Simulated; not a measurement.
Results of dielectric-dependent PBEsol hybrid (PAW) for Ca2Pb (Fm-3m, No. 225, 3 atoms in the cell; start mp-1009756).

Run with plane-wave cutoff 460 eV, 6×6×6 k mesh, Fermi–Dirac smearing 0.01 eV, exact-exchange fraction 0.075 as found, scalar-relativistic PAW data made under PBE.

Cell (relaxed with PBEsol):

```
CELL_PARAMETERS angstrom
      0.00000     3.76403     3.76403
      3.76403     0.00000     3.76403
      3.76403     3.76403     0.00000
ATOMIC_POSITIONS crystal
  Ca 0.75000 0.75000 0.75000
  Ca 0.25000 0.25000 0.25000
  Pb 0.00000 0.00000 0.00000
```

Question: Predict the band gap, smallest direct gap on the k points sampled and Γ–Γ gap.

Answer: 
band gap: 0.91 eV (on the SCF k mesh)
smallest direct gap on the k points sampled: 1.00 eV
Γ–Γ gap: 1.52 eV

Spin–orbit coupling is not included; with these elements it can move the gap by several tenths of an eV or more.

Computing time: about 3 core-minutes (a rough figure).

A start named mp-… is a Materials Project structure, which need not be a measured phase.

The program is an electronic-structure code.
